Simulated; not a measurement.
Base system: Mg in the hcp (Mg type) structure (space group P6_3/mmc, No. 194).

```
CELL_PARAMETERS angstrom
      3.17453     0.00000     0.00000
     -1.58726     2.74922     0.00000
      0.00000     0.00000     5.18496
ATOMIC_POSITIONS crystal
  Mg 0.33333 0.66667 0.75000
  Mg 0.66667 0.33333 0.25000
```

Cartesian axes are those of the cell as printed.

Computed with Kohn–Sham DFT with the r2SCAN functional, run with PAW and 500 eV plane waves, no SOC, earlier PAW set.

Before the change:

- Shortest interatomic distance: 3.175 Å
- Band gap: zero

It is then changed as follows: a free-standing slab of 6 layers (6 atoms, 1 a layer) is cut normal to the z axis, with 15 Å of vacuum and the in-plane cell held at bulk.

Question: What does the calculation give for the shortest interatomic distance, excess energy per area of both faces and band gap after the change?

Answer: The shortest interatomic distance shrinks by 0.006 Å (3.175 Å → 3.169 Å); the excess energy per area of both faces (slab less bulk energy over the cell's area: twice a surface energy) is 1.2 J/m² (uncertain by up to 0.1 J/m²); the band gap stays zero.

Slab and bulk use different k-meshes, which limits the precision of the excess energy. Whether these cells are dynamically stable was not tested.
